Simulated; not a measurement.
Pyrite PtAs₂, treated with r²SCAN (plane waves, PAW).

Numerical settings: plane-wave cutoff 560 eV, 6×6×6 k mesh, Fermi–Dirac smearing 0.01 eV, scalar-relativistic PAW data made under PBE.

Cell (measured lattice):

```yaml
crystal:
  lattice:
    - [5.96700, 0.00000, 0.00000]
    - [0.00000, 5.96700, 0.00000]
    - [0.00000, 0.00000, 5.96700]
  atoms:
    - { symbol: As, position: [0.61696, 0.88304, 0.11696] }
    - { symbol: As, position: [0.11696, 0.61696, 0.88304] }
    - { symbol: As, position: [0.61696, 0.61696, 0.61696] }
    - { symbol: As, position: [0.38304, 0.38304, 0.38304] }
    - { symbol: As, position: [0.88304, 0.11696, 0.61696] }
    - { symbol: As, position: [0.88304, 0.38304, 0.11696] }
    - { symbol: As, position: [0.11696, 0.88304, 0.38304] }
    - { symbol: As, position: [0.38304, 0.11696, 0.88304] }
    - { symbol: Pt, position: [0.00000, 0.50000, 0.50000] }
    - { symbol: Pt, position: [0.50000, 0.00000, 0.50000] }
    - { symbol: Pt, position: [0.00000, 0.00000, 0.00000] }
    - { symbol: Pt, position: [0.50000, 0.50000, 0.00000] }
```

Estimate the band gap, smallest direct gap on the k points sampled and direct gap at Γ that the calculation returns.


band gap: 0.47 eV
smallest direct gap on the k points sampled: 1.26 eV
direct gap at Γ: 1.81 eV

Note: cell and atoms aren't relaxed at this level (largest force component 0.10 eV/Å, pressure 3.4 GPa).

Spin–orbit coupling is not included; with these elements it can move the gap by several tenths of an eV or more.

Computed values are for the static lattice.

The program is a first-principles code.
